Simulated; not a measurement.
Consider this model of molten Zn₃₂O₂₀N₈. The frame is taken from the liquid, at a set temperature of 2200 K (mean kinetic temperature of the stretch 2102 K), run with the CHGNet potential and a short-range wall. O and N atoms were pushed apart under 1.9 Å during the dynamics, to hinder bonds among them. The volume is set by the preparation, not predicted. It is a model cell: composition and starting density were chosen by hand, and all elements were melted together. The stretch lasted under a few ps.

```xyz
60
Lattice="9.2222 0.0000 0.0000 0.0000 9.2222 0.0000 0.0000 0.0000 9.2222" Properties=species:S:1:pos:R:3 pbc="T T T"
Zn     6.7700     5.9445     6.5413
Zn     7.0452     2.7060     8.2142
Zn     2.2331     0.7272     6.6831
Zn     3.6466     0.1901     4.0472
Zn     0.6339     1.3773     4.3169
Zn     1.6759     3.6686     5.8575
Zn     1.1605     1.4707     9.1785
Zn     6.0740     0.9774     5.7277
Zn     4.9475     6.3143     4.6153
Zn     8.1066     3.0616     5.7323
Zn     8.3261     5.6636     3.5956
Zn     3.5625     3.3934     8.2152
Zn     9.1310     8.1759     2.1756
Zn     3.3030     6.1020     7.6639
Zn     0.5596     7.5718     8.0198
Zn     1.8260     4.6851     1.4823
Zn     3.0999     2.8702     4.0909
Zn     9.2052     8.2674     4.6851
Zn     6.7537     8.5573     4.2278
Zn     3.1709     8.1732     0.0903
Zn     7.9932     5.4484     0.3551
Zn     1.5006     5.1562     3.7913
Zn     0.4245     4.2072     8.3327
Zn     5.2592     3.4428     6.4279
Zn     2.1522     7.0779     5.6829
Zn     7.5309     2.7407     1.6101
Zn     5.2965     4.3595     1.2328
Zn     2.1209     0.1393     2.0622
Zn     6.1843     4.2867     3.5052
Zn     6.0363     7.8188     0.7238
Zn     4.7248     1.0987     9.1405
Zn     7.3787     0.1746     8.3524
O      7.8738     1.4219     6.5776
O      3.0015     6.0093     4.7609
O      1.4897     5.9959     8.5128
O      7.3805     7.2374     2.8830
O      1.0334     6.5837     2.8207
O      0.2682     6.7238     5.9793
O      2.7693     8.0752     7.2920
O      6.5443     1.5805     0.3423
O      3.5256     4.6507     0.6972
O      7.9842     0.3498     3.2188
O      7.7687     7.2571     9.0960
O      3.7262     1.5797     7.4410
O      0.4867     0.2509     7.7150
O      2.9805     0.6917     0.4422
O      5.6375     8.5845     8.1495
O      4.8544     8.0220     5.1348
O      7.9729     4.4164     7.4671
O      5.1627     5.3285     7.4119
O      1.4459     3.0325     7.3637
O      0.3927     3.0923     0.9246
N      4.9750     1.9020     4.0335
N      3.9581     6.3504     2.3653
N      7.2820     4.5658     4.8987
N      5.5786     2.3450     2.6616
N      0.9257     3.2240     4.0170
N      4.2800     7.5665     1.9678
N      1.7119     0.1760     4.5718
N      7.4503     4.6799     1.8127
```

Method: PBE, scalar-relativistic without spin-orbit coupling (plane waves to 420 eV, PAW). Sampling: the zone centre alone; Fermi-Dirac width 0.1 eV; no spin polarisation.

Question: What static pressure (without the ions' kinetic part) does the frame have on this sampling and cutoff?

Answer: 4.43 GPa

Question: Which atoms bear the largest forces, and how large is the r.m.s. force component?

Answer: N59 (7.70 eV/Å along [0.65, -0.70, 0.29]), Zn5 (7.61 eV/Å along [-0.66, 0.70, -0.26]), O34 (5.59 eV/Å along [0.47, -0.79, -0.40]), Zn25 (5.56 eV/Å along [-0.46, 0.74, 0.49]), N54 (5.50 eV/Å along [0.39, 0.90, -0.18]), N58 (4.93 eV/Å along [-0.32, -0.95, 0.05]), O51 (4.82 eV/Å along [0.18, -0.46, 0.87]), Zn6 (4.76 eV/Å along [0.08, 0.35, -0.93]). The r.m.s. component is 1.62 eV/Å.
